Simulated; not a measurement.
Worked sum: energy of one form of Al2O over another

We look at the energy of one form of Al2O over another. The value is E(A) − E(B), in meV per atom.

A: Al2O (anti-fluorite, Fm-3m), 3 atoms in the cell; this is a structure built by hand that this text hasn't matched to a measured one; metallic (partly filled levels) with PBE.
```yaml
crystal:
  lattice:
    - [0.00000, 2.84880, 2.84880]
    - [2.84880, 0.00000, 2.84880]
    - [2.84880, 2.84880, 0.00000]
  atoms:
    - { symbol: Al, position: [0.25000, 0.25000, 0.25000] }
    - { symbol: Al, position: [0.75000, 0.75000, 0.75000] }
    - { symbol: O, position: [0.00000, 0.00000, 0.00000] }
```

B: Al2O (Pn-3m), 6 atoms in the cell; this is a cell whose start was taken from, or built on, an entry of a structure database, and that this text hasn't matched to a measured one; metallic (partly filled levels) with PBE.
```xyz
6
Lattice="4.3555 0.0000 0.0000 0.0000 4.3555 0.0000 0.0000 0.0000 4.3555" Properties=species:S:1:pos:R:3 pbc="T T T"
Al     1.0889     1.0889     3.2666
Al     1.0889     3.2666     1.0889
Al     3.2666     3.2666     3.2666
Al     3.2666     1.0889     1.0889
O      2.1777     2.1777     2.1777
O      0.0000     0.0000     0.0000
```

Setting: static, neutral cells (PAW) whose structures rest at the PBE level. The program runs with its PAW set soft_1. A dispersion term (D3(BJ), or D4 for r2SCAN) was computed beside these levels and is taken off wherever the name lacks it. Space groups of crystals are read within 0.01 Å. No phonons were computed, so the higher form may be unstable once its symmetry is let go.

Total energies of the cells in eV, at zero smearing width. They compare only within one column; the weights balance every element.

```json
[
 {"cell": "A: Al2O (anti-fluorite)", "atoms": "3", "weight": "+2", "PBE": "-1639.64260"},
 {"cell": "B: Al2O (Pn-3m)", "atoms": "6", "weight": "−1", "PBE": "-3286.16708"}
]
```

PBE: 2 × (-1639.64260) − (-3286.16708) = 6.882 eV; dividing by 6 atoms gives 1147 meV/atom.

What follows from the PBE value: Against the thermal energy at 300 K, k_BT = 25.9 meV, the difference of 1147.0 meV per atom is 44 k_BT. To turn the order at 1000 K, where k_BT = 86.2 meV, the higher one would need 13 k_B per atom more entropy.
